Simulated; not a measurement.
Pressure series in WO3

Start from WO$_{3}$ (space group P6/mmm, No. 191; a = 7.390 Å, c = 3.800 Å).

Cell and atoms are relaxed at each pressure.

Computed with Kohn–Sham DFT with the PBEsol functional, run with PAW and 420 eV plane waves, no SOC.

```csv
variant,c/a ratio,lattice parameter a,band gap
base,0.514,13.964 bohr,0.61 eV
pressure −2 GPa,0.514,14.020 bohr,0.60 eV
pressure −1 GPa,0.514,…,0.61 eV
pressure 0.3 GPa,0.514,13.956 bohr,0.61 eV
pressure 0.7 GPa,0.514,13.945 bohr,0.62 eV
pressure 1.5 GPa,0.515,13.923 bohr,0.62 eV
pressure 3 GPa,0.515,…,0.63 eV
pressure 5 GPa,0.516,13.831 bohr,0.64 eV
pressure 7.5 GPa,0.516,13.769 bohr,0.65 eV
pressure 10 GPa,0.517,13.708 bohr,0.66 eV
```

Task: Complete the table.

Result: 
- pressure −1 GPa, lattice parameter a: 13.992 bohr
- pressure 3 GPa, lattice parameter a: 13.883 bohr

With W present, leaving out spin-orbit coupling can change the band edges. Load acts through the strain it causes; cell and atoms are relaxed under it. Stability against distortions was not tested. No other phases were tried under pressure.
